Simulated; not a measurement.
Consider SiC (space group P6_3mc, No. 186; a = 3.095 Å, c = 15.186 Å). Axes: x lies along a and z along c of the hexagonal cell.

Level of theory: PBE (PAW; 420 eV plane waves; no spin-orbit coupling), earlier PAW set.

Perturbation: the symmetric strain tensor [0.0006 -0.0161 -0.0081; -0.0161 0.0191 -0.0120; -0.0081 -0.0120 0.0102], atoms relaxed at fixed cell.

**Question.** What happens to the stress?

**Answer.** The stress (xx, yy, zz, yz, xz, xy; compression positive) amounts to (-2.54, -9.07, -6.04, 3.67, 2.29, 5.59) GPa.

**Question.** How does this affect the energy relative to the base?

**Answer.** The energy goes up by 18 meV/atom.

**Question.** How does this affect the largest internal atomic displacement?

**Answer.** The largest internal atomic displacement comes out as 0.051 Å.

No phonon test of stability was made.
